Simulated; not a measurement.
Formation energy of the localised charge states of C interstitial in monoclinic ZrO2 (start: void with 3O nearest, no. 1; 96-site cell, 2×2×2 shifted sampling) against the Fermi level, Zr-rich (Δμ(C) = -1.72 eV, bounded by ZrC (Fm-3m); only phases computed here count, gases as isolated molecules at 0 K). Level of theory: PBE, PAW (plane waves to 420 eV).

Charges from +2 to −1 were run; one beyond them could lie lower near a band edge.

Details: 96-site cell; 2×2×2 shifted k-points; charged states image-corrected; finite-size errors of tenths of an eV; flagged in the runs: a host whose relaxation on this sampling wasn't shown to rest, a strain field that reaches the edge of the cell.

Left out: charge −1 (carrier in host band states).

```json
[
 {"E_F − E_VBM (eV)": "0.00", "q = +2": "2.91", "q = +1": "5.35", "q = 0": "7.81"},
 {"E_F − E_VBM (eV)": "0.42", "q = +2": "3.76", "q = +1": "5.77", "q = 0": "7.81"},
 {"E_F − E_VBM (eV)": "0.85", "q = +2": "4.61", "q = +1": "6.20", "q = 0": "7.81"},
 {"E_F − E_VBM (eV)": "1.27", "q = +2": "5.46", "q = +1": "6.62", "q = 0": "7.81"},
 {"E_F − E_VBM (eV)": "1.70", "q = +2": "6.31", "q = +1": "7.05", "q = 0": "7.81"},
 {"E_F − E_VBM (eV)": "2.12", "q = +2": "7.16", "q = +1": "7.47", "q = 0": "7.81"},
 {"E_F − E_VBM (eV)": "2.55", "q = +2": "8.01", "q = +1": "7.90", "q = 0": "7.81"},
 {"E_F − E_VBM (eV)": "2.98", "q = +2": "8.86", "q = +1": "8.32", "q = 0": "7.81"},
 {"E_F − E_VBM (eV)": "3.40", "q = +2": "9.71", "q = +1": "8.75", "q = 0": "7.81"}
]
```

Crossings of the lowest lines: (+2/+1) at 2.44 eV; (+1/0) at 2.46 eV.
